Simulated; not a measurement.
Space group Fm-3m (No. 225); a = b = c = 6.254 Å, α = β = γ = 90.00°

```tsv
atom	site	symmetry	x	y	z
Cs	4a	m-3m	0.0000	0.0000	0.0000
H	4b	m-3m	0.5000	0.5000	0.5000
```
(The calculation used a cell of 2 atoms; values per cell refer to that cell.)

Levels: band masses from PBEsol with spin-orbit coupling, rigid bands; dielectric response from r2SCAN run with an electronic-structure code.

How strongly do carriers couple to polar optical modes here, and can a simple formula give the mobility at 300 K?

electrons: mass 0.46 mₑ, α = 1.98, intermediate coupling to a stiff mode, where neither simple mobility formula holds; holes: mass 0.68 mₑ, α = 2.4, intermediate coupling to a stiff mode, where neither simple mobility formula holds (ε∞ 2.9, static ε 8.7, LO 87 meV).

Model: isotropic Fröhlich coupling of one parabolic band to one effective longitudinal optical (LO) phonon, from the dielectric constants and phonon modes at the zone centre, chosen so that α equals the sum over the polar modes. Acoustic, nonpolar, intervalley and impurity scattering are left out, and they lower the mobility further; with several valleys or bands the averaged mass is a rough stand-in. Semilocal functionals tend to overestimate ε∞, which makes α low and the mobility high.

Formula and space group known from diffraction (Crystallography Open Database), not checked to be the room-temperature form: CsH (Fm-3m).
